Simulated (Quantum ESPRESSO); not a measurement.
Output of a Quantum ESPRESSO run (abridged):

```
     Message from routine setup:
     using ibrav=0 with symmetry is DISCOURAGED, use correct ibrav instead
     G-vector sticks info
     --------------------
     sticks:   dense  smooth     PW     G-vecs:    dense   smooth      PW
     Sum        5317    2653    745               223143    78897   11855

     bravais-lattice index     =            0
     lattice parameter (alat)  =      13.8658  a.u.
     unit-cell volume          =    1650.8332 (a.u.)^3
     number of atoms/cell      =           18
     number of atomic types    =            3
     number of electrons       =       232.00
     number of Kohn-Sham states=          139
     kinetic-energy cutoff     =      50.0000  Ry
     charge density cutoff     =     400.0000  Ry
     scf convergence threshold =      1.0E-10
     mixing beta               =       0.7000
     number of iterations used =            8  plain     mixing
     Exchange-correlation= SLA  PW   PSX  PSC
                           (   1   4  10   8   0   0   0)

     crystal axes: (cart. coord. in units of alat)
               a(1) = (   1.000000   0.000000   0.000000 )
               a(2) = (  -0.500000   0.866025   0.000000 )
               a(3) = (   0.000000   0.000000   0.715046 )

     reciprocal axes: (cart. coord. in units 2 pi/alat)
               b(1) = (  1.000000  0.577350 -0.000000 )
               b(2) = (  0.000000  1.154701  0.000000 )
               b(3) = (  0.000000 -0.000000  1.398511 )

     ./ge_pbesol_v1.4.uspp.F.UPF
     Pseudo is Ultrasoft + core correction, Zval = 14.0
     Using radial grid of  873 points,  6 beta functions with:
     Q(r) pseudized with  8 coefficients,  rinner =    1.400   1.400   1.400
                                                       1.400   1.400

     ./mo_pbesol_v1.uspp.F.UPF
     Pseudo is Ultrasoft + core correction, Zval = 14.0
     Using radial grid of  889 points,  6 beta functions with:
   [... lines left out ...]
        17        C      tau(  17) = (  0.0000000  0.0000000  0.0000000  )
        18        C      tau(  18) = (  0.0000000  0.0000000  0.5000000  )

     number of k points=     9  Marzari-Vanderbilt smearing, width (Ry)=  0.0073
                       cart. coord. in units 2pi/alat
        k(    1) = (   0.0000000   0.0000000   0.0000000), wk =   0.0555556
        k(    2) = (   0.0000000   0.0000000   0.3496278), wk =   0.1111111
        k(    3) = (   0.0000000   0.0000000  -0.6992556), wk =   0.0555556
        k(    4) = (   0.0000000   0.3849002   0.0000000), wk =   0.3333333
        k(    5) = (   0.0000000   0.3849002   0.3496278), wk =   0.6666667
        k(    6) = (   0.0000000   0.3849002  -0.6992556), wk =   0.3333333
        k(    7) = (   0.3333333   0.5773503   0.0000000), wk =   0.1111111
        k(    8) = (   0.3333333   0.5773503   0.3496278), wk =   0.2222222
        k(    9) = (   0.3333333   0.5773503  -0.6992556), wk =   0.1111111

     Dense  grid:   223143 G-vectors     FFT dimensions: (  90,  90,  64)

     Smooth grid:    78897 G-vectors     FFT dimensions: (  64,  64,  48)

     Initial potential from superposition of free atoms

     starting charge     231.9854, renormalised to     232.0000
     Self-consistent Calculation

     iteration #  1     ecut=    50.00 Ry     beta= 0.70
     Davidson diagonalization with overlap

---- Real-time Memory Report at c_bands before calling an iterative solver
           791 MiB given to the printing process from OS
           363 MiB allocation reported by mallinfo(arena+hblkhd)
------------------
     ethr =  1.00E-02,  avg # of iterations =  2.0

     Threshold (ethr) on eigenvalues was too large:
     Diagonalizing with lowered threshold

     Davidson diagonalization with overlap

---- Real-time Memory Report at c_bands before calling an iterative solver
          1063 MiB given to the printing process from OS
           392 MiB allocation reported by mallinfo(arena+hblkhd)
------------------
     ethr =  7.17E-04,  avg # of iterations =  1.0

     total energy              =   -2694.77290665 Ry
     estimated scf accuracy    <       1.70718966 Ry

     iteration #  2     ecut=    50.00 Ry     beta= 0.70
     Davidson diagonalization with overlap

   [... lines left out ...]
------------------
     ethr =  7.36E-04,  avg # of iterations =  4.6

     total energy              =   -2695.61817510 Ry
     estimated scf accuracy    <       0.32833960 Ry

   [... 7 blocks of this kind left out ...]

     iteration # 11     ecut=    50.00 Ry     beta= 0.70
     Davidson diagonalization with overlap

---- Real-time Memory Report at c_bands before calling an iterative solver
          1099 MiB given to the printing process from OS
           406 MiB allocation reported by mallinfo(arena+hblkhd)
------------------
     ethr =  1.62E-11,  avg # of iterations =  3.8

     total energy              =   -2695.70672004 Ry
     estimated scf accuracy    <          4.4E-09 Ry

     iteration # 12     ecut=    50.00 Ry     beta= 0.70
     Davidson diagonalization with overlap

---- Real-time Memory Report at c_bands before calling an iterative solver
          1099 MiB given to the printing process from OS
           406 MiB allocation reported by mallinfo(arena+hblkhd)
------------------
     ethr =  1.91E-12,  avg # of iterations =  3.7
     End of self-consistent calculation

          k = 0.0000 0.0000 0.0000 (  9827 PWs)   bands (ev):

   -41.4559 -41.4003 -41.3874 -41.3874 -41.3604 -41.3604 -41.1424 -41.1418
   -40.9616 -40.9612 -16.0599 -16.0260 -16.0255 -15.9093 -15.8570 -15.7177
   -15.7177 -15.6756 -15.6756 -15.6541 -15.6541 -15.4914 -15.4914 -15.4596
   [... 15 lines left out ...]

     occupation numbers
     1.0000   1.0000   1.0000   1.0000   1.0000   1.0000   1.0000   1.0000
     1.0000   1.0000   1.0000   1.0000   1.0000   1.0000   1.0000   1.0000
     1.0000   1.0000   1.0000   1.0000   1.0000   1.0000   1.0000   1.0000
   [... 15 lines left out ...]

          k = 0.0000 0.0000 0.3496 (  9892 PWs)   bands (ev):

   -41.4478 -41.4084 -41.3834 -41.3834 -41.3643 -41.3643 -41.1163 -41.1159
   -40.9885 -40.9882 -16.0177 -15.9870 -15.8392 -15.8306 -15.7703 -15.7681
   -15.7681 -15.6988 -15.6988 -15.5877 -15.5877 -15.5061 -15.5061 -15.4974
   [... 15 lines left out ...]

     occupation numbers
     1.0000   1.0000   1.0000   1.0000   1.0000   1.0000   1.0000   1.0000
     1.0000   1.0000   1.0000   1.0000   1.0000   1.0000   1.0000   1.0000
     1.0000   1.0000   1.0000   1.0000   1.0000   1.0000   1.0000   1.0000
   [... 15 lines left out ...]

   [... 7 blocks of this kind left out ...]

     the Fermi energy is    19.8066 ev

!    total energy              =   -2695.70672004 Ry
     estimated scf accuracy    <          4.9E-11 Ry
     smearing contrib. (-TS)   =      -0.00173895 Ry
     internal energy E=F+TS    =   -2695.70498110 Ry

     The total energy is F=E-TS. E is the sum of the following terms:
     one-electron contribution =    -746.89159252 Ry
     hartree contribution      =     572.52864425 Ry
     xc contribution           =    -547.29860714 Ry
     ewald contribution        =   -1974.04342568 Ry

     convergence has been achieved in  12 iterations

     Forces acting on atoms (cartesian axes, Ry/au):

     atom    1 type  1   force =     0.00021820   -0.00037793    0.00000000
     atom    2 type  1   force =    -0.00021820    0.00037793   -0.00000000
     atom    3 type  1   force =     0.00043640   -0.00000000   -0.00000000
   [... lines left out ...]
     atom    6 type  1   force =    -0.00021820   -0.00037793    0.00000000
     atom    7 type  2   force =     0.00000000    0.00000000    0.00000000
     atom    8 type  2   force =     0.00000000    0.00000000    0.00000000
     atom    9 type  2   force =     0.00000000   -0.00000000    0.00000000
     atom   10 type  2   force =    -0.00000000   -0.00000000    0.00000000
     atom   11 type  2   force =    -0.00730090    0.01264554    0.00000000
     atom   12 type  2   force =     0.00730090   -0.01264554   -0.00000000
     atom   13 type  2   force =    -0.01460181    0.00000000   -0.00000000
     atom   14 type  2   force =     0.01460181   -0.00000000   -0.00000000
     atom   15 type  2   force =    -0.00730090   -0.01264554    0.00000000
     atom   16 type  2   force =     0.00730090    0.01264554   -0.00000000
     atom   17 type  3   force =    -0.00000000   -0.00000000    0.00000000
     atom   18 type  3   force =     0.00000000    0.00000000    0.00000000

     Total force =     0.035783     Total SCF correction =     0.000016

          total   stress  (Ry/bohr**3)                   (kbar)     P=       38.61
   0.00029981  -0.00000000   0.00000000           44.10       -0.00        0.00
  -0.00000000   0.00029981   0.00000000           -0.00       44.10        0.00
   0.00000000   0.00000000   0.00018772            0.00        0.00       27.61

   JOB DONE.
```

What input produced this log?

Other spellings and defaults could give the same log, and not every line can be read from it. The input that was run (DFT, PBEsol, plane waves, GBRV 1.5 ultrasoft (PBESOL) pseudopotentials):

```fortran
&CONTROL
  calculation = 'scf'
  prefix = 'pwscf'
  outdir = './work'
  pseudo_dir = './'
  verbosity = 'high'
  tprnfor = .true.
  tstress = .true.
/
&SYSTEM
  ibrav = 0
  nat = 18
  ntyp = 3
  ecutwfc = 50
  ecutrho = 400
  occupations = 'smearing'
  smearing = 'cold'
  degauss = 0.0073499
/
&ELECTRONS
  conv_thr = 1.0d-10
/
ATOMIC_SPECIES
Ge    72.6300  ge_pbesol_v1.4.uspp.F.UPF
Mo    95.9500  mo_pbesol_v1.uspp.F.UPF
C     12.0110  c_pbesol_v1.2.uspp.F.UPF
ATOMIC_POSITIONS {angstrom}
Ge   -2.1877449504    3.7892854081    1.3116602500
Ge   -1.4809982586    2.5651642299    3.9349807500
Ge    2.9619965172    0.0000000000    3.9349807500
Ge    4.3754899008    0.0000000000    1.3116602500
Ge    1.4809982586    2.5651642299    1.3116602500
Ge    2.1877449504    3.7892854081    3.9349807500
Mo    0.0000000000    4.2362997586    2.6233205000
Mo    3.6687432090    2.1181498793    2.6233205000
Mo    3.6687432090    2.1181498793    0.0000000000
Mo    0.0000000000    4.2362997586    0.0000000000
Mo   -0.8289158407    1.4357243512    1.3116602500
Mo   -2.8398273684    4.9187252868    3.9349807500
Mo    5.6796547368    0.0000000000    3.9349807500
Mo    1.6578316813    0.0000000000    1.3116602500
Mo    2.8398273684    4.9187252868    1.3116602500
Mo    0.8289158407    1.4357243512    3.9349807500
C     0.0000000000    0.0000000000    0.0000000000
C     0.0000000000    0.0000000000    2.6233205000
K_POINTS {automatic}
3 3 4  0 0 0
CELL_PARAMETERS {angstrom}
   7.3374864181     0.0000000000     0.0000000000
  -3.6687432090     6.3544496380     0.0000000000
   0.0000000000     0.0000000000     5.2466410000
```

The starting cell comes from a database of computed structures (which also holds hypothetical and non-ambient phases and stackings), without a prior relaxation at this level. Its lattice was rescaled by a random factor within 2.5 % of one. Spin polarisation is off. With a pressure of about 4 GPa the cell is away from its equilibrium volume at this level.
